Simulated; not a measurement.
Start of a relaxation of AlN-ML on BP-ML (BP-ML is planar boron phosphide; facing Al atop B and N atop P, held by symmetry; BP-ML and AlN-ML a predicted or substrate-bound sheet, here free; layers strained to one cell):

```xyz
4
Lattice="3.2058 0.0000 0.0000 -1.6029 2.7763 0.0000 0.0000 0.0000 21.3500" Properties=species:S:1:pos:R:3 pbc="T T T"
B      0.0000     1.8509     9.0000
P      1.6029     0.9254     9.0000
Al     0.0000     1.8509    12.3500
N      1.6029     0.9254    12.3500
```

Method: PBE+D3(BJ) (plane waves to 420 eV, PAW). Spin–orbit coupling is left out. Its k-point mesh 12×12×1, Fermi–Dirac width 0.01 eV. A dipole correction is on.

Held fixed: the whole cell; free forces relaxed under 0.012 eV/Å.

What does it relax into, and how much energy is released?

The energy falls by 0.026 eV, and the end has space group P3m1, which the start had and the run cannot lower; the largest move of an atom within the cell is 0.186 Å (B1).

```xyz
4
Lattice="3.2058 0.0000 0.0000 -1.6029 2.7763 0.0000 0.0000 0.0000 21.3500" Properties=species:S:1:pos:R:3 pbc="T T T"
B      0.0000     1.8509     8.8142
P      1.6029     0.9254     8.8253
Al     0.0000     1.8509    12.5271
N      1.6029     0.9254    12.5335
```
